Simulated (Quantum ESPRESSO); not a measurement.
# Worked example: self-consistent single point of BeB2 (P6/mmm, 3 atoms in the cell) in Quantum ESPRESSO

Computed with PBEsol, PseudoDojo standard norm-conserving (PBESOL) pseudopotentials (plane waves; Quantum ESPRESSO).

This input was run:

```fortran
&control
 calculation = 'scf'
 prefix = 'pwscf'
 outdir = './tmp'
 pseudo_dir = './'
 tprnfor = .true.
 tstress = .true.
/
&system
 ibrav = 0
 nat = 3
 ntyp = 2
 ecutwfc = 90
 occupations = 'smearing'
 smearing = 'fermi-dirac'
 degauss = 0.0099958
/
&electrons
 conv_thr = 1.0d-10
 mixing_beta = 0.4
/
ATOMIC_SPECIES
Be     9.0122  Be.upf
B     10.8100  B.upf
ATOMIC_POSITIONS crystal
Be    0.00000000    0.00000000    0.00000000
B     0.33333333    0.66666667    0.50000000
B     0.66666667    0.33333333    0.50000000
K_POINTS automatic
13 13 11  0 0 0
CELL_PARAMETERS angstrom
   2.92969002     0.00000000     0.00000000
  -1.46484501     2.53718598     0.00000000
   0.00000000     0.00000000     2.87733000
```

Output (repeated stretches shortened):

```
     Message from routine setup:
     using ibrav=0 with symmetry is DISCOURAGED, use correct ibrav instead
     G-vector sticks info
     --------------------
     sticks:   dense  smooth     PW     G-vecs:    dense   smooth      PW
     Sum         757     757    223                16653    16653    2687

     bravais-lattice index     =            0
     lattice parameter (alat)  =       5.5363  a.u.
     unit-cell volume          =     144.3312 (a.u.)^3
     number of atoms/cell      =            3
     number of atomic types    =            2
     number of electrons       =        10.00
     number of Kohn-Sham states=            9
     kinetic-energy cutoff     =      90.0000  Ry
     charge density cutoff     =     360.0000  Ry
     scf convergence threshold =      1.0E-10
     mixing beta               =       0.4000
     number of iterations used =            8  plain     mixing
     Exchange-correlation= PBESOL
                           (   1   4  10   8   0   0   0)

     crystal axes: (cart. coord. in units of alat)
               a(1) = (   1.000000   0.000000   0.000000 )
               a(2) = (  -0.500000   0.866025   0.000000 )
               a(3) = (   0.000000   0.000000   0.982128 )

     reciprocal axes: (cart. coord. in units 2 pi/alat)
               b(1) = (  1.000000  0.577350 -0.000000 )
               b(2) = (  0.000000  1.154701  0.000000 )
               b(3) = (  0.000000 -0.000000  1.018197 )

     ./Be.upf
     Pseudo is Norm-conserving, Zval =  4.0
     Using radial grid of 1358 points,  4 beta functions with:

     ./B.upf
     Pseudo is Norm-conserving + core correction, Zval =  3.0
     Using radial grid of 1534 points,  4 beta functions with:

     atomic species   valence    mass     pseudopotential
     Be                4.00     9.01220     Be( 1.00)
     B                 3.00    10.81000     B ( 1.00)

     24 Sym. Ops., with inversion, found

   Cartesian axes

     site n.     atom                  positions (alat units)
         1        Be     tau(   1) = (   0.0000000   0.0000000   0.0000000  )
         2        B      tau(   2) = (  -0.0000000   0.5773503   0.4910639  )
         3        B      tau(   3) = (   0.5000000   0.2886751   0.4910639  )

     number of k points=   126  Fermi-Dirac smearing, width (Ry)=  0.0100

     Number of k-points >= 100: set verbosity='high' to print them.

     Dense  grid:    16653 G-vectors     FFT dimensions: (  36,  36,  36)

     Initial potential from superposition of free atoms

     starting charge       9.9993, renormalised to      10.0000

     Self-consistent Calculation

     iteration #  1     ecut=    90.00 Ry     beta= 0.40
     Davidson diagonalization with overlap
     ethr =  1.00E-02,  avg # of iterations =  5.6

     total energy              =     -39.47184842 Ry
     estimated scf accuracy    <       0.20260172 Ry

     iteration #  2     ecut=    90.00 Ry     beta= 0.40
     Davidson diagonalization with overlap
     ethr =  2.03E-03,  avg # of iterations =  1.9

     total energy              =     -39.48448455 Ry
     estimated scf accuracy    <       0.01727655 Ry

     iteration #  3     ecut=    90.00 Ry     beta= 0.40
     Davidson diagonalization with overlap
     ethr =  1.73E-04,  avg # of iterations =  4.8

     total energy              =     -39.48893839 Ry
     estimated scf accuracy    <       0.00075311 Ry

   [... 5 blocks of this kind left out ...]

     iteration #  9     ecut=    90.00 Ry     beta= 0.40
     Davidson diagonalization with overlap
     ethr =  2.49E-10,  avg # of iterations =  2.0

     total energy              =     -39.48908855 Ry
     estimated scf accuracy    <          1.9E-09 Ry

     iteration # 10     ecut=    90.00 Ry     beta= 0.40
     Davidson diagonalization with overlap
     ethr =  1.86E-11,  avg # of iterations =  1.6

     End of self-consistent calculation

     Number of k-points >= 100: set verbosity='high' to print the bands.

     the Fermi energy is     9.7489 ev

!    total energy              =     -39.48908855 Ry
     estimated scf accuracy    <          8.0E-11 Ry
     smearing contrib. (-TS)   =      -0.00226331 Ry
     internal energy E=F+TS    =     -39.48682524 Ry

     The total energy is F=E-TS. E is the sum of the following terms:
     one-electron contribution =      -8.14152975 Ry
     hartree contribution      =       4.56459856 Ry
     xc contribution           =      -9.69588541 Ry
     ewald contribution        =     -26.21400863 Ry

     convergence has been achieved in  10 iterations

     Forces acting on atoms (cartesian axes, Ry/au):

     atom    1 type  1   force =     0.00000000   -0.00000000    0.00000000
   [... zero for the other atoms too ...]

     Total force =     0.000000     Total SCF correction =     0.000000

          total   stress  (Ry/bohr**3)                   (kbar)     P=      -16.87
  -0.00011240   0.00000000   0.00000000          -16.53        0.00        0.00
   0.00000000  -0.00011240   0.00000000            0.00      -16.53        0.00
   0.00000000   0.00000000  -0.00011923            0.00        0.00      -17.54

   JOB DONE.
```

The run converged in 10 iterations.

The starting cell comes from a database of computed structures (which also holds hypothetical and non-ambient phases and stackings), without a prior relaxation at this level.

Cost on one core of a shared machine: roughly 30 s.
